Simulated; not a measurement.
The parent structure is CsPbBr3 in the cubic perovskite structure (space group Pm-3m, No. 221; a = 6.003 Å). Axes: x, y, z lie along the cube axes.

Method: plane-wave PAW DFT at the PBE level (unnamed code 420 eV), without spin-orbit coupling.

It is then changed as follows: the cell is compressed by 1.07 % along y with no lateral relaxation; the atoms relax in the strained cell.

**Question.** Predict the stress tensor and what it implies for the stiffness.

**Answer.** Stress of the strained cell less that of the base (GPa, compression positive):
```
   0.07    0.00    0.00
   0.00    0.49    0.00
   0.00    0.00    0.07
```

Then −Δσ_ii/ε with ε = -0.0107 gives relaxed-ion elastic constants: C22 ≈ 45 GPa.

No phonon test of stability was made. Many cubic perovskites are stable only at high temperature; tilts and polar distortions were not tested. This is not the structure that CsPbBr3 has at room temperature and ambient pressure.
